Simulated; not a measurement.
Cell and atoms of liquid or glassy (it is in mid-quench) zirconia (Zr24O48): The frame is taken from the quench, at a set temperature of 1485 K (mean kinetic temperature of the ramp that ends there 1434 K), run with the CHGNet potential and a short-range wall. O atoms were pushed apart under 1.9 Å during the dynamics, to hinder bonds among them. The volume is set by the preparation, not predicted. It is a model cell: composition and starting density were chosen by hand, and all elements were melted together. The stretch lasted under a few ps.

```
ZrO2
1.0
    9.78664     0.00000     0.00000
    0.00000     9.78664     0.00000
    0.00000     0.00000     9.78664
Zr O
24 48
Direct
  0.32277   0.20943   0.80674
  0.25629   0.85936   0.79077
  0.82641   0.95201   0.85228
  0.98029   0.64418   0.79768
  0.07025   0.44707   0.04819
  0.29444   0.52416   0.66652
  0.36540   0.69119   0.28755
  0.64539   0.26676   0.23811
  0.07948   0.80137   0.10398
  0.51041   0.93769   0.53111
  0.73472   0.60110   0.04737
  0.62555   0.69455   0.74698
  0.96481   0.14067   0.10801
  0.21935   0.09138   0.50213
  0.90841   0.29436   0.81059
  0.58232   0.31438   0.65638
  0.36125   0.02799   0.13514
  0.72820   0.92410   0.23021
  0.46004   0.45410   0.01291
  0.96763   0.38937   0.43353
  0.85462   0.05137   0.51449
  0.32647   0.34837   0.31889
  0.72523   0.63443   0.41402
  0.03744   0.78208   0.47566
  0.82949   0.15496   0.94805
  0.65970   0.04065   0.39888
  0.87220   0.47863   0.92090
  0.27072   0.27827   0.62521
  0.08021   0.25499   0.95257
  0.47194   0.85003   0.32013
  0.38597   0.03115   0.91902
  0.20164   0.04185   0.73222
  0.14413   0.71664   0.67895
  0.94664   0.22842   0.55106
  0.56387   0.02519   0.14604
  0.49394   0.52490   0.21785
  0.56597   0.64003   0.95937
  0.87897   0.93324   0.09700
  0.76160   0.41988   0.36119
  0.11927   0.64404   0.95837
  0.57925   0.75093   0.52383
  0.40686   0.26381   0.12518
  0.83075   0.82211   0.40283
  0.51716   0.33753   0.85501
  0.35748   0.11390   0.37003
  0.79990   0.11975   0.73850
  0.47749   0.12296   0.65880
  0.84617   0.15716   0.29022
  0.14291   0.07473   0.16134
  0.04478   0.99627   0.44551
  0.49476   0.49865   0.62358
  0.93218   0.87468   0.64762
  0.31295   0.89859   0.53852
  0.29355   0.53039   0.44162
  0.39904   0.70156   0.73205
  0.76057   0.38201   0.71219
  0.96629   0.59488   0.44739
  0.22221   0.48361   0.16698
  0.30023   0.81841   0.10200
  0.51960   0.31330   0.39799
  0.15543   0.27807   0.37905
  0.16310   0.80760   0.31986
  0.95682   0.63960   0.12217
  0.62877   0.89264   0.77959
  0.68981   0.71937   0.22464
  0.06353   0.89342   0.91197
  0.06998   0.46033   0.72079
  0.27175   0.41282   0.89806
  0.79757   0.74308   0.87941
  0.96867   0.33107   0.19370
  0.67418   0.41422   0.09727
  0.79165   0.60877   0.65932
```

Calculation: PBE, scalar-relativistic without spin-orbit coupling (plane waves to 420 eV, PAW). Sampling: the zone centre alone; Fermi-Dirac width 0.1 eV; no spin polarisation.

Q: What static pressure (without the ions' kinetic part) does the frame have on this sampling and cutoff?

A: -3.17 GPa

Q: Give the DFT forces beside those of the CHGNet potential, and the mean absolute difference of the components.

A: 
```json
[
 {"atom": "Zr1", "Fx": "-0.42", "Fy": "-1.24", "Fz": "1.80", "Fx CHGNet": "-0.48", "Fy CHGNet": "-1.10", "Fz CHGNet": "2.19"},
 {"atom": "Zr2", "Fx": "-0.27", "Fy": "0.87", "Fz": "0.98", "Fx CHGNet": "0.09", "Fy CHGNet": "0.74", "Fz CHGNet": "1.06"},
 {"atom": "Zr3", "Fx": "0.57", "Fy": "0.54", "Fz": "-0.89", "Fx CHGNet": "0.85", "Fy CHGNet": "0.31", "Fz CHGNet": "-0.34"},
 {"atom": "Zr4", "Fx": "-0.44", "Fy": "-0.75", "Fz": "-1.11", "Fx CHGNet": "-0.35", "Fy CHGNet": "-0.85", "Fz CHGNet": "-0.95"},
 {"atom": "Zr5", "Fx": "0.84", "Fy": "0.56", "Fz": "-0.08", "Fx CHGNet": "0.68", "Fy CHGNet": "0.40", "Fz CHGNet": "-0.57"},
 {"atom": "Zr6", "Fx": "-1.31", "Fy": "0.43", "Fz": "-0.67", "Fx CHGNet": "-1.50", "Fy CHGNet": "0.27", "Fz CHGNet": "-0.66"},
 {"atom": "Zr7", "Fx": "-1.44", "Fy": "-0.31", "Fz": "-0.70", "Fx CHGNet": "-1.48", "Fy CHGNet": "-0.41", "Fz CHGNet": "-0.73"},
 {"atom": "Zr8", "Fx": "-0.13", "Fy": "0.23", "Fz": "2.39", "Fx CHGNet": "0.04", "Fy CHGNet": "-0.06", "Fz CHGNet": "2.18"},
 {"atom": "Zr9", "Fx": "0.54", "Fy": "-0.19", "Fz": "-0.44", "Fx CHGNet": "0.93", "Fy CHGNet": "0.54", "Fz CHGNet": "-0.18"},
 {"atom": "Zr10", "Fx": "-0.93", "Fy": "1.96", "Fz": "-1.07", "Fx CHGNet": "-0.40", "Fy CHGNet": "2.06", "Fz CHGNet": "-0.87"},
 {"atom": "Zr11", "Fx": "4.53", "Fy": "0.07", "Fz": "1.69", "Fx CHGNet": "4.33", "Fy CHGNet": "-0.13", "Fz CHGNet": "1.69"},
 {"atom": "Zr12", "Fx": "-0.70", "Fy": "-0.45", "Fz": "-0.90", "Fx CHGNet": "-1.26", "Fy CHGNet": "-0.79", "Fz CHGNet": "-0.78"},
 {"atom": "Zr13", "Fx": "1.41", "Fy": "1.36", "Fz": "1.19", "Fx CHGNet": "0.98", "Fy CHGNet": "1.26", "Fz CHGNet": "0.84"},
 {"atom": "Zr14", "Fx": "-0.99", "Fy": "1.56", "Fz": "1.63", "Fx CHGNet": "-1.28", "Fy CHGNet": "1.25", "Fz CHGNet": "1.87"},
 {"atom": "Zr15", "Fx": "0.74", "Fy": "-0.15", "Fz": "-1.38", "Fx CHGNet": "1.29", "Fy CHGNet": "0.05", "Fz CHGNet": "-1.15"},
 {"atom": "Zr16", "Fx": "0.01", "Fy": "0.24", "Fz": "-0.58", "Fx CHGNet": "0.09", "Fy CHGNet": "0.35", "Fz CHGNet": "-1.27"},
 {"atom": "Zr17", "Fx": "-0.68", "Fy": "-0.45", "Fz": "-0.50", "Fx CHGNet": "-0.81", "Fy CHGNet": "-0.11", "Fz CHGNet": "-0.57"},
 {"atom": "Zr18", "Fx": "-2.50", "Fy": "0.63", "Fz": "1.49", "Fx CHGNet": "-2.38", "Fy CHGNet": "0.66", "Fz CHGNet": "1.32"},
 {"atom": "Zr19", "Fx": "-2.95", "Fy": "-1.12", "Fz": "1.00", "Fx CHGNet": "-2.66", "Fy CHGNet": "-0.77", "Fz CHGNet": "1.19"},
 {"atom": "Zr20", "Fx": "0.38", "Fy": "-1.22", "Fz": "-3.10", "Fx CHGNet": "0.41", "Fy CHGNet": "-1.25", "Fz CHGNet": "-3.10"},
 {"atom": "Zr21", "Fx": "0.65", "Fy": "-0.74", "Fz": "0.63", "Fx CHGNet": "-0.10", "Fy CHGNet": "-0.65", "Fz CHGNet": "0.44"},
 {"atom": "Zr22", "Fx": "1.25", "Fy": "1.08", "Fz": "-0.80", "Fx CHGNet": "1.30", "Fy CHGNet": "0.88", "Fz CHGNet": "-1.11"},
 {"atom": "Zr23", "Fx": "1.26", "Fy": "-0.14", "Fz": "1.56", "Fx CHGNet": "0.92", "Fy CHGNet": "-0.58", "Fz CHGNet": "1.42"},
 {"atom": "Zr24", "Fx": "0.49", "Fy": "0.76", "Fz": "1.50", "Fx CHGNet": "0.57", "Fy CHGNet": "0.74", "Fz CHGNet": "1.62"},
 {"atom": "O25", "Fx": "0.12", "Fy": "-0.30", "Fz": "2.55", "Fx CHGNet": "-0.11", "Fy CHGNet": "-0.23", "Fz CHGNet": "2.53"},
 {"atom": "O26", "Fx": "0.11", "Fy": "-0.39", "Fz": "2.66", "Fx CHGNet": "0.18", "Fy CHGNet": "-0.20", "Fz CHGNet": "2.28"},
 {"atom": "O27", "Fx": "1.09", "Fy": "0.17", "Fz": "0.31", "Fx CHGNet": "1.06", "Fy CHGNet": "0.27", "Fz CHGNet": "0.55"},
 {"atom": "O28", "Fx": "0.25", "Fy": "1.27", "Fz": "-0.02", "Fx CHGNet": "0.14", "Fy CHGNet": "1.36", "Fz CHGNet": "-0.40"},
 {"atom": "O29", "Fx": "-1.14", "Fy": "0.08", "Fz": "-0.43", "Fx CHGNet": "-0.84", "Fy CHGNet": "-0.18", "Fz CHGNet": "-0.54"},
 {"atom": "O30", "Fx": "-0.22", "Fy": "0.26", "Fz": "0.13", "Fx CHGNet": "-0.01", "Fy CHGNet": "0.41", "Fz CHGNet": "0.16"},
 {"atom": "O31", "Fx": "-1.57", "Fy": "0.04", "Fz": "0.95", "Fx CHGNet": "-1.38", "Fy CHGNet": "-0.01", "Fz CHGNet": "0.89"},
 {"atom": "O32", "Fx": "-0.13", "Fy": "0.98", "Fz": "-1.19", "Fx CHGNet": "-0.25", "Fy CHGNet": "1.20", "Fz CHGNet": "-1.49"},
 {"atom": "O33", "Fx": "-0.06", "Fy": "-0.43", "Fz": "-1.22", "Fx CHGNet": "-0.05", "Fy CHGNet": "-0.53", "Fz CHGNet": "-1.11"},
 {"atom": "O34", "Fx": "-0.10", "Fy": "0.61", "Fz": "1.10", "Fx CHGNet": "-0.07", "Fy CHGNet": "0.66", "Fz CHGNet": "1.41"},
 {"atom": "O35", "Fx": "2.65", "Fy": "0.81", "Fz": "0.09", "Fx CHGNet": "2.45", "Fy CHGNet": "0.78", "Fz CHGNet": "0.04"},
 {"atom": "O36", "Fx": "-2.19", "Fy": "1.77", "Fz": "0.62", "Fx CHGNet": "-1.94", "Fy CHGNet": "1.55", "Fz CHGNet": "0.38"},
 {"atom": "O37", "Fx": "-1.64", "Fy": "-0.90", "Fz": "-1.46", "Fx CHGNet": "-2.22", "Fy CHGNet": "-0.30", "Fz CHGNet": "-1.55"},
 {"atom": "O38", "Fx": "0.32", "Fy": "-0.38", "Fz": "-0.47", "Fx CHGNet": "0.60", "Fy CHGNet": "-0.39", "Fz CHGNet": "-0.74"},
 {"atom": "O39", "Fx": "0.72", "Fy": "1.10", "Fz": "1.13", "Fx CHGNet": "0.54", "Fy CHGNet": "1.01", "Fz CHGNet": "0.93"},
 {"atom": "O40", "Fx": "0.66", "Fy": "0.18", "Fz": "-1.94", "Fx CHGNet": "0.51", "Fy CHGNet": "0.27", "Fz CHGNet": "-1.65"},
 {"atom": "O41", "Fx": "1.82", "Fy": "-2.04", "Fz": "0.57", "Fx CHGNet": "1.92", "Fy CHGNet": "-2.09", "Fz CHGNet": "0.75"},
 {"atom": "O42", "Fx": "1.05", "Fy": "0.31", "Fz": "0.66", "Fx CHGNet": "1.01", "Fy CHGNet": "0.30", "Fz CHGNet": "0.46"},
 {"atom": "O43", "Fx": "0.74", "Fy": "0.67", "Fz": "0.00", "Fx CHGNet": "0.63", "Fy CHGNet": "0.72", "Fz CHGNet": "-0.04"},
 {"atom": "O44", "Fx": "-0.01", "Fy": "-1.19", "Fz": "-1.07", "Fx CHGNet": "0.28", "Fy CHGNet": "-1.29", "Fz CHGNet": "-0.95"},
 {"atom": "O45", "Fx": "0.95", "Fy": "-0.59", "Fz": "-1.74", "Fx CHGNet": "1.32", "Fy CHGNet": "-0.53", "Fz CHGNet": "-1.92"},
 {"atom": "O46", "Fx": "-0.30", "Fy": "-1.66", "Fz": "-4.81", "Fx CHGNet": "-0.40", "Fy CHGNet": "-1.28", "Fz CHGNet": "-4.93"},
 {"atom": "O47", "Fx": "0.86", "Fy": "0.06", "Fz": "-0.37", "Fx CHGNet": "0.79", "Fy CHGNet": "0.24", "Fz CHGNet": "-0.16"},
 {"atom": "O48", "Fx": "-1.86", "Fy": "-2.00", "Fz": "-0.38", "Fx CHGNet": "-1.77", "Fy CHGNet": "-1.85", "Fz CHGNet": "0.12"},
 {"atom": "O49", "Fx": "1.68", "Fy": "-1.78", "Fz": "-0.47", "Fx CHGNet": "1.73", "Fy CHGNet": "-1.85", "Fz CHGNet": "-0.38"},
 {"atom": "O50", "Fx": "-0.83", "Fy": "0.51", "Fz": "-0.02", "Fx CHGNet": "-1.01", "Fy CHGNet": "0.57", "Fz CHGNet": "-0.02"},
 {"atom": "O51", "Fx": "0.99", "Fy": "-1.23", "Fz": "0.67", "Fx CHGNet": "1.08", "Fy CHGNet": "-1.28", "Fz CHGNet": "0.68"},
 {"atom": "O52", "Fx": "-1.37", "Fy": "1.24", "Fz": "1.07", "Fx CHGNet": "-1.38", "Fy CHGNet": "1.28", "Fz CHGNet": "1.07"},
 {"atom": "O53", "Fx": "-0.18", "Fy": "0.02", "Fz": "1.23", "Fx CHGNet": "-0.52", "Fy CHGNet": "0.03", "Fz CHGNet": "1.21"},
 {"atom": "O54", "Fx": "0.01", "Fy": "1.01", "Fz": "0.56", "Fx CHGNet": "-0.14", "Fy CHGNet": "1.08", "Fz CHGNet": "0.42"},
 {"atom": "O55", "Fx": "-0.74", "Fy": "0.49", "Fz": "1.17", "Fx CHGNet": "-0.58", "Fy CHGNet": "0.54", "Fz CHGNet": "1.16"},
 {"atom": "O56", "Fx": "-1.43", "Fy": "-1.02", "Fz": "-1.13", "Fx CHGNet": "-1.61", "Fy CHGNet": "-1.10", "Fz CHGNet": "-1.24"},
 {"atom": "O57", "Fx": "-0.88", "Fy": "-1.07", "Fz": "-0.33", "Fx CHGNet": "-0.93", "Fy CHGNet": "-1.01", "Fz CHGNet": "-0.48"},
 {"atom": "O58", "Fx": "1.86", "Fy": "0.29", "Fz": "1.38", "Fx CHGNet": "2.05", "Fy CHGNet": "0.42", "Fz CHGNet": "1.45"},
 {"atom": "O59", "Fx": "-0.01", "Fy": "-0.33", "Fz": "-0.07", "Fx CHGNet": "0.21", "Fy CHGNet": "-0.45", "Fz CHGNet": "0.14"},
 {"atom": "O60", "Fx": "1.33", "Fy": "-0.46", "Fz": "-0.29", "Fx CHGNet": "1.41", "Fy CHGNet": "-0.45", "Fz CHGNet": "0.35"},
 {"atom": "O61", "Fx": "-2.29", "Fy": "0.17", "Fz": "1.17", "Fx CHGNet": "-2.48", "Fy CHGNet": "0.02", "Fz CHGNet": "1.21"},
 {"atom": "O62", "Fx": "-0.04", "Fy": "-1.82", "Fz": "-0.92", "Fx CHGNet": "0.27", "Fy CHGNet": "-2.03", "Fz CHGNet": "-1.27"},
 {"atom": "O63", "Fx": "-1.94", "Fy": "0.08", "Fz": "1.56", "Fx CHGNet": "-1.90", "Fy CHGNet": "-0.31", "Fz CHGNet": "1.45"},
 {"atom": "O64", "Fx": "0.25", "Fy": "0.84", "Fz": "-1.29", "Fx CHGNet": "0.33", "Fy CHGNet": "1.07", "Fz CHGNet": "-1.13"},
 {"atom": "O65", "Fx": "0.20", "Fy": "-1.03", "Fz": "-0.89", "Fx CHGNet": "0.22", "Fy CHGNet": "-0.90", "Fz CHGNet": "-0.91"},
 {"atom": "O66", "Fx": "-0.27", "Fy": "-0.30", "Fz": "-0.65", "Fx CHGNet": "-0.33", "Fy CHGNet": "-0.38", "Fz CHGNet": "-0.59"},
 {"atom": "O67", "Fx": "-0.98", "Fy": "0.51", "Fz": "-0.21", "Fx CHGNet": "-0.98", "Fy CHGNet": "0.47", "Fz CHGNet": "-0.25"},
 {"atom": "O68", "Fx": "2.06", "Fy": "0.54", "Fz": "-0.83", "Fx CHGNet": "1.72", "Fy CHGNet": "0.51", "Fz CHGNet": "-0.77"},
 {"atom": "O69", "Fx": "0.76", "Fy": "-1.17", "Fz": "1.58", "Fx CHGNet": "0.82", "Fy CHGNet": "-1.18", "Fz CHGNet": "1.52"},
 {"atom": "O70", "Fx": "0.71", "Fy": "2.30", "Fz": "-0.23", "Fx CHGNet": "0.45", "Fy CHGNet": "2.30", "Fz CHGNet": "0.15"},
 {"atom": "O71", "Fx": "-0.44", "Fy": "-1.44", "Fz": "-0.92", "Fx CHGNet": "-0.41", "Fy CHGNet": "-1.41", "Fz CHGNet": "-0.86"},
 {"atom": "O72", "Fx": "-0.49", "Fy": "1.63", "Fz": "-1.45", "Fx CHGNet": "-0.16", "Fy CHGNet": "1.37", "Fz CHGNet": "-1.48"}
]
```
(forces in eV/Å)
Mean absolute difference 0.171 eV/Å against an r.m.s. DFT component of 1.18 eV/Å.
